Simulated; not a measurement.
Band offsets of CaTiO3 less BaTiO3 at a (001) junction, both in the cubic perovskite type (BaTiO3 and CaTiO3 held in this type, which need not be the stable form; untilted and non-polar, as the cell's symmetry holds it, where a distortion can lie lower) on the lattice of BaTiO3, plain interfaces, from a 4/4 superlattice relaxed at PBE. Every level ran on that geometry; hybrids on coarser meshes.

Methods: PBE (plane waves to 420 eV, PAW); HSE06 (plane waves to 420 eV, PAW). Geometries and values that name no level are of the first. Spin–orbit coupling is left out; the runs are not spin-polarised; PBE gaps are too small against experiment. Its k-point mesh 6×6×1, Fermi–Dirac width 0.01 eV. HSE06 ran on meshes of its own (5×5×5, 4×4×1); its edges and gaps are taken over the mesh and over extra points off it, mostly where PBE has its edges.

```json
[
 {"level": "PBE", "valence offset (eV)": "+0.19", "conduction offset (eV)": "–", "alignment": "–"},
 {"level": "HSE06 edges, PBE line-up", "valence offset (eV)": "…", "conduction offset (eV)": "…", "alignment": "…"},
 {"level": "HSE06", "valence offset (eV)": "…", "conduction offset (eV)": "…", "alignment": "–"}
]
```

Question: Some entries are withheld; supply them.

Answer: 
- HSE06 edges, PBE line-up, valence offset (eV): +0.23
- HSE06 edges, PBE line-up, conduction offset (eV): +0.27
- HSE06 edges, PBE line-up, alignment: type II
- HSE06, valence offset (eV): +0.22
- HSE06, conduction offset (eV): +0.25

Against the last row, PBE's valence offset differs by -0.03 eV (PBE less that row).
